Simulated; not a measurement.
Surface dipole of Cl on the unreconstructed (111) surface of fcc Pt against coverage, at the site 'top Pt', the lowest in the largest cell among the sites where it stayed whole and in place in three cells or more (slabs this thin don't tell apart sites within some 0.05 eV). This is not the ground-state site: at low coverage Cl on Pt(111) prefers the fcc hollow, where the dipole can differ. Each cell holds one Cl; the change of the work function counts from the clean slab in the same cell, the adsorption energy from ½ Cl2(g) (no zero-point or thermal terms).

All values below come from PBE (plane waves to 420 eV, PAW).

Slabs of 4 planes (6.9 Å), the lower half held, dipole-corrected, Fermi-Dirac smearing 0.1 eV, no spin-orbit coupling.

| area an adsorbate A (Å²) | k-mesh | Δφ (eV) | E_ads (eV) | height (Å) | moment of the cell (μB) |
|---|---|---|---|---|---|
| 27.3 | 6x6 | 0.82 | -0.98 | 2.38 | no spin |
| 13.6 | 6x12 | 0.31 | -0.74 | 2.37 | no spin |
| 6.8 | 12x12 | -0.38 | -0.19 | 2.31 | no spin |

Problem. Work out the dipole that each adsorbate adds along the outward normal, from the Helmholtz relation, and say how it changes with coverage.

Solution. A sheet of dipoles p at n = 1/A per area shifts the vacuum level, Δφ = −e n p/ε₀, so p = −ε₀ A Δφ/e with ε₀ = 0.005526 e/(V·Å) and 1 e·Å = 4.803 D. A = 27.3 Å²: p = -0.124 e·Å = -0.59 D. A = 13.6 Å²: p = -0.023 e·Å = -0.11 D. A = 6.8 Å²: p = 0.014 e·Å = 0.07 D. The dipole points into the surface at the lowest coverage (positive end inward, raising the work function) and changes sign, first at A = 6.8 Å². The two denser layers are hypothetical: they hold Cl neighbours 2.8 Å apart, closer than Cl atoms sit in real layers.

Topping's model of dipoles that weaken each other is not fitted: it wants three cells n × n with a clear dipole that keeps its sign and shrinks with coverage.

Binding. From the thinnest to the densest layer E_ads moves by 0.79 eV: binding is weaker in the densest layer. The k-meshes are equally dense in all three cells, but the slabs are thin, which leaves some hundredths of an eV open.
